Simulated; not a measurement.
Where the default PAW files enter, the runs use the earlier of the program's two default sets.

Input:

```yaml
crystal:
  lattice:
    - [3.20750, 0.00000, 0.00000]
    - [0.00000, 6.73847, 0.00000]
    - [0.00000, 3.36924, 3.36924]
  atoms:
    - { symbol: Sn, position: [0.50000, 0.50000, 0.00000] }
    - { symbol: Sn, position: [0.00000, 0.00000, 0.00000] }
    - { symbol: O, position: [0.50000, 0.80597, 0.00000] }
    - { symbol: O, position: [0.50000, 0.19403, 0.00000] }
    - { symbol: O, position: [0.00000, 0.30597, 0.38806] }
    - { symbol: O, position: [0.00000, 0.69403, 0.61194] }
```

Space group of this cell: P4_2/mnm, rutile. The cell is taken as given; by r2SCAN its mean pressure is -1.1 GPa.

Method: r2SCAN (plane waves, PAW).

The current runs along the normal of the first two printed vectors; no spin-orbit coupling. Scaled by the factor s: the length along the current (ions clamped). Meshes 10×10×10 and 10×6 across the current in all rows.

```tsv
s	mean pressure (GPa)	slowest mid-gap decay constant κ (1/Å)
0.97	5.4	?
1.00	-1.1	0.190
1.03	-6.2	0.171
```

Question: Take the slope of the slowest mid-gap decay constant κ against ln s from the two given rows, extrapolate to s = 0.97, and say what the run there gives.

Answer: Slope = (0.171 − 0.190) / ln 1.03 = -0.643 1/Å. The line gives 0.190 + (-0.643) × ln 0.97 = 0.210 1/Å. The run gives 0.209 1/Å, 0.001 1/Å under the line, 3 % of the predicted step.
